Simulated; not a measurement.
Starting geometry of a relaxation of a model of amorphous Al54O81H2 on monolayer 1H MoS2 (0001), as a machine-learned potential (CHGNet) left it. It is a model cell: composition and starting density were chosen by hand.

```
CELL_PARAMETERS angstrom
      9.55396     0.00000     0.00000
      0.00000    11.03196     0.00000
      0.00000     0.00000    22.44036
ATOMIC_POSITIONS crystal
  Mo 0.00055 0.16744 0.08317
  Mo 0.16687 0.41731 0.08627
  Mo 0.00082 0.66703 0.08508
  Mo 0.16729 0.91733 0.08611
  Mo 0.33376 0.16809 0.08612
  Mo 0.50158 0.41748 0.08543
  Mo 0.33372 0.66697 0.08747
  Mo 0.50084 0.91708 0.08683
  Mo 0.66836 0.16798 0.08321
  Mo 0.83423 0.41738 0.08312
  Mo 0.66727 0.66766 0.08519
  Mo 0.83398 0.91731 0.08322
  S  0.16901 0.08278 0.01568
  S  0.00204 0.33458 0.01400
  S  0.16808 0.58099 0.01762
  S  0.00254 0.83375 0.01432
  S  0.49938 0.08324 0.01538
  S  0.33491 0.33495 0.01650
  S  0.49998 0.58527 0.01714
  S  0.33732 0.83526 0.01850
  S  0.83312 0.08434 0.01313
  S  0.66614 0.33399 0.01371
  S  0.83308 0.58531 0.01468
  S  0.66442 0.83450 0.01527
  S  0.16592 0.08545 0.15552
  S  0.99882 0.33315 0.15373
  S  0.16542 0.58384 0.15645
  S  0.99909 0.83477 0.15444
  S  0.50288 0.08612 0.15753
  S  0.33480 0.33444 0.15636
  S  0.50207 0.58311 0.15611
  S  0.33255 0.83393 0.15666
  S  0.83505 0.08380 0.15223
  S  0.66941 0.33342 0.15345
  S  0.83469 0.58290 0.15367
  S  0.66982 0.83380 0.15506
  Al 0.32989 0.31430 0.33254
  Al 0.36498 0.77285 0.53397
  Al 0.47499 0.97379 0.83303
  Al 0.43433 0.58737 0.35011
  Al 0.69870 0.09545 0.75590
  Al 0.23914 0.32611 0.67676
  Al 0.93877 0.73118 0.87562
  Al 0.11363 0.67707 0.58874
  Al 0.76872 0.13829 0.31543
  Al 0.59186 0.14221 0.65014
  Al 0.62708 0.60932 0.56333
  Al 0.46602 0.83389 0.34381
  Al 0.10752 0.36615 0.42960
  Al 0.81133 0.16986 0.56200
  Al 0.47909 0.52031 0.69076
  Al 0.67758 0.23322 0.44111
  Al 0.02647 0.05728 0.39031
  Al 0.47820 0.72933 0.75133
  Al 0.30529 0.03161 0.32566
  Al 0.03572 0.93649 0.77369
  Al 0.75614 0.95456 0.41906
  Al 0.99149 0.52317 0.69446
  Al 0.77602 0.88253 0.31032
  Al 0.75660 0.40633 0.63352
  Al 0.35330 0.36016 0.87963
  Al 0.52883 0.08783 0.26324
  Al 0.18690 0.67875 0.73320
  Al 0.53432 0.04405 0.53149
  Al 0.88189 0.41348 0.50404
  Al 0.26215 0.87711 0.66249
  Al 0.83072 0.35183 0.77464
  Al 0.04219 0.18622 0.76710
  Al 0.77119 0.87114 0.68884
  Al 0.01098 0.02856 0.64016
  Al 0.92801 0.58839 0.38477
  Al 0.18279 0.66208 0.40165
  Al 0.34301 0.51905 0.49596
  Al 0.57154 0.46690 0.82357
  Al 0.32107 0.59754 0.87117
  Al 0.36863 0.24580 0.47634
  Al 0.65105 0.51469 0.43249
  Al 0.02624 0.82609 0.47371
  Al 0.40610 0.23625 0.76000
  Al 0.62583 0.37515 0.31531
  Al 0.10794 0.39865 0.57817
  Al 0.82544 0.85010 0.55891
  Al 0.28410 0.95623 0.46240
  Al 0.70414 0.84351 0.80449
  Al 0.06149 0.22986 0.31584
  Al 0.05255 0.48152 0.83131
  Al 0.23535 0.81362 0.86105
  Al 0.27079 0.12363 0.58302
  Al 0.71491 0.63195 0.30223
  Al 0.24562 0.09647 0.85743
  O  0.84073 0.88597 0.47973
  O  0.12998 0.07041 0.32471
  O  0.77383 0.77912 0.86669
  O  0.90601 0.20743 0.28371
  O  0.44728 0.43590 0.31901
  O  0.32112 0.71749 0.35829
  O  0.05836 0.83242 0.83906
  O  0.28223 0.10921 0.50421
  O  0.74001 0.42113 0.82891
  O  0.43022 0.94592 0.28468
  O  0.27336 0.22616 0.89619
  O  0.07754 0.57990 0.33733
  O  0.01138 0.71565 0.41823
  O  0.46746 0.50466 0.88675
  O  0.40260 0.37623 0.51491
  O  0.54262 0.56600 0.76249
  O  0.21151 0.51837 0.43708
  O  0.43842 0.91330 0.51185
  O  0.19118 0.54370 0.55776
  O  0.08218 0.07183 0.82222
  O  0.15255 0.84168 0.72482
  O  0.64143 0.87048 0.37325
  O  0.19465 0.00467 0.62391
  O  0.31856 0.95174 0.87805
  O  0.79072 0.26825 0.49985
  O  0.40422 0.37647 0.69602
  O  0.56288 0.19150 0.72384
  O  0.70984 0.03362 0.55439
  O  0.65294 0.01228 0.81904
  O  0.51382 0.82141 0.81652
  O  0.37869 0.17055 0.30279
  O  0.65141 0.36460 0.39806
  O  0.29499 0.69833 0.80291
  O  0.61097 0.51178 0.62968
  O  0.05467 0.65790 0.66215
  O  0.97569 0.58248 0.87817
  O  0.35550 0.64466 0.69508
  O  0.71788 0.51911 0.50626
  O  0.22149 0.46424 0.85823
  O  0.45300 0.63426 0.53545
  O  0.06460 0.34509 0.50654
  O  0.99248 0.76311 0.54565
  O  0.46196 0.33354 0.81611
  O  0.54181 0.68913 0.30922
  O  0.73726 0.11392 0.39666
  O  0.38164 0.09472 0.79934
  O  0.93516 0.45475 0.42839
  O  0.02482 0.22079 0.39681
  O  0.83846 0.19497 0.76117
  O  0.06937 0.56598 0.76260
  O  0.74695 0.61099 0.38427
  O  0.53172 0.16143 0.47471
  O  0.73069 0.48119 0.28465
  O  0.28809 0.29038 0.40965
  O  0.09704 0.97089 0.44858
  O  0.65947 0.77098 0.72673
  O  0.69815 0.01104 0.27734
  O  0.02732 0.05887 0.71531
  O  0.97430 0.13635 0.58761
  O  0.89504 0.95419 0.36352
  O  0.90067 0.43428 0.58433
  O  0.47636 0.55989 0.42649
  O  0.67468 0.01224 0.68464
  O  0.26106 0.78001 0.59887
  O  0.23416 0.78432 0.47483
  O  0.25258 0.70772 0.91529
  O  0.70818 0.25144 0.61846
  O  0.00788 0.34031 0.79871
  O  0.69423 0.75109 0.58043
  O  0.89342 0.90200 0.63088
  O  0.21810 0.23421 0.73907
  O  0.16482 0.35748 0.30848
  O  0.62314 0.22423 0.29245
  O  0.36197 0.95610 0.39136
  O  0.41985 0.87856 0.70285
  O  0.45718 0.10521 0.59896
  O  0.85616 0.90110 0.75934
  O  0.10208 0.42042 0.66006
  O  0.22726 0.26962 0.60350
  O  0.83429 0.74488 0.28830
  O  0.83300 0.43784 0.70489
  H  0.10873 0.50008 0.32051
  H  0.50458 0.92450 0.69244
```

Level of theory: PBE, scalar-relativistic without spin-orbit coupling (plane waves to 420 eV, PAW). Sampling: the zone centre alone; Fermi-Dirac width 0.05 eV; no spin polarisation. One k-point is coarse where levels lie close to the Fermi energy, as here: forces can move by some tenths of an eV/Å on a denser mesh. The cell is held.

Cut-offs for bonds: Mo-Mo 3.04 Å, Mo-S 2.67 Å, Mo-Al 2.85 Å, Mo-O 2.42 Å, Mo-H 2.04 Å, S-S 2.46 Å, S-Al 2.49 Å, S-O 2.05 Å, S-H 1.63 Å, Al-Al 2.66 Å, Al-O 2.40 Å, Al-H 1.82 Å, O-O 1.58 Å, O-H 1.16 Å, H-H 0.90 Å. Two cations that share two anions don't count as bonded, nor two that share one unless they lie closer than Mo-Mo 2.95 Å, Mo-S 2.60 Å, Mo-Al 2.77 Å, S-S 2.25 Å, S-Al 2.42 Å, Al-Al 2.59 Å.

Problem. What does the relaxation do?

Solution. The energy falls by 4 meV/atom in 13 steps, and the largest force component goes from 0.58 to 0.027 eV/Å. The calculation finished and met its thresholds. Stress components of up to 4.7 GPa stay. Mean coordination at one set of cut-offs (metal atoms count O alone, so Mo, which has only S around it, is left out; crystal and film together): S 3.04 to 3.04, Al 4.28 to 4.30, O 2.88 to 2.89, H 1.00 to 1.00.

Problem. Which 12 atoms move most, and how (Å, apart from the cell's own change and a common shift)?

Solution. 
```csv
atom,dx,dy,dz
O162,-0.22,-0.01,0.25
O170,-0.21,0.03,-0.23
O143,-0.21,0.02,-0.17
O121,-0.19,0.01,-0.15
H172,-0.19,0.09,-0.10
O156,0.18,-0.01,0.12
Al85,-0.20,-0.04,0.04
O138,-0.17,-0.11,0.02
O94,-0.16,0.09,-0.06
O102,-0.16,0.07,-0.08
Al89,-0.14,0.01,-0.12
O144,-0.07,-0.16,-0.02
```
